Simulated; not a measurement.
# Hypothetical P4_2/mnm WTe2: alloy series

Base system: WTe2 (space group P4_2/mnm, No. 136; a = 6.596 Å, c = 3.577 Å; a hypothetical phase, not in the database extracts checked).

The other end (x = 1) is WS₂ in the rutile structure (space group P4_2/mnm, No. 136; a hypothetical phase, not in the database extracts checked): 17.98 Å³/atom, gap zero; this end may not be an ambient phase.

S replaces a fraction x of Te; each row is one arrangement (x, atoms in the cell, starting space group or random), fully relaxed.

Computed with plane-wave PAW DFT at the PBEsol level (unnamed code 420 eV), no SOC.

Notes on the quantities. deviation of the volume from the linear: Vegard-type) interpolation; mixing energy: to 0.01 eV only: unlike meshes or grids; against an end that may be hypothetical.

```json
[
 {"case": "base", "deviation of the volume from the linear": "–", "mixing energy": "–", "density": "9.37 g/cm³"},
 {"case": "x(S) = 0.125, 12 atoms, Cm", "deviation of the volume from the linear": "-8.7 %", "mixing energy": "-0.18 eV/atom", "density": "10.08 g/cm³"},
 {"case": "x(S) = 0.5, 12 atoms, P1 (arrangement A)", "deviation of the volume from the linear": "-6.1 %", "mixing energy": "-0.14 eV/atom", "density": "9.22 g/cm³"},
 {"case": "x(S) = 0.5, 12 atoms, P1 (arrangement B)", "deviation of the volume from the linear": "-6.9 %", "mixing energy": "-0.14 eV/atom", "density": "9.30 g/cm³"},
 {"case": "x(S) = 0.625, 12 atoms, Cm", "deviation of the volume from the linear": "+0.2 %", "mixing energy": "-0.08 eV/atom", "density": "8.42 g/cm³"},
 {"case": "x(S) = 0.75, 12 atoms, P2_1", "deviation of the volume from the linear": "-6.7 %", "mixing energy": "-0.12 eV/atom", "density": "8.78 g/cm³"}
]
```

Each cell is one ordered arrangement of few atoms, which overstates ordering effects compared with a random alloy. Spin-orbit coupling, missing from the scalar runs, can matter with Te and W. Both ends were held in the rutile symmetry, while the mixed cells, of lower symmetry, relaxed far from the rutile structure. The negative mixing energies and the volume deviations therefore include the effect of this distortion and don't show that S and Te favour mixing. All final runs are without spin polarisation. W4Te7S, WTe2, WS2 and W4Te3S5 have a high density of states at the Fermi level and may be magnetic at this level. The zero or small gap of WTeS and W2TeS3 can change with the level of theory.
